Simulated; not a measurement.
ScAl2 under a change: pressure 0.7 GPa

The reference is ScAl2 in the cubic Laves (MgCu2 type) structure (space group Fd-3m, No. 227; a = 7.5274 Å; a cell from a computed database, its experimental status unchecked).

Perturbation: cell and atoms relaxed at a pressure of 0.7 GPa.

Computed with Kohn–Sham DFT with the PBEsol functional, run with PAW and 420 eV plane waves, no spin-orbit coupling. Γ-centred 11×11×11 mesh, Fermi–Dirac width 0.05 eV.

| quantity | base | changed | shift |
|---|---|---|---|
| density | 3.08 g/cm³ | 3.10 g/cm³ | +0.02 g/cm³ |
| lattice parameter a | 7.527 Å | 7.509 Å | -0.0188 Å |
| shortest interatomic distance | 2.661 Å | 2.655 Å | -0.0066 Å |
| enthalpy H = E + PV relative to the base's energy | – | +0.08 eV/atom | – |
| band gap | zero | zero | – |

Load acts through the strain it causes; cell and atoms are relaxed under it. Whether these cells are dynamically stable was not tested. All final runs are without spin polarisation.
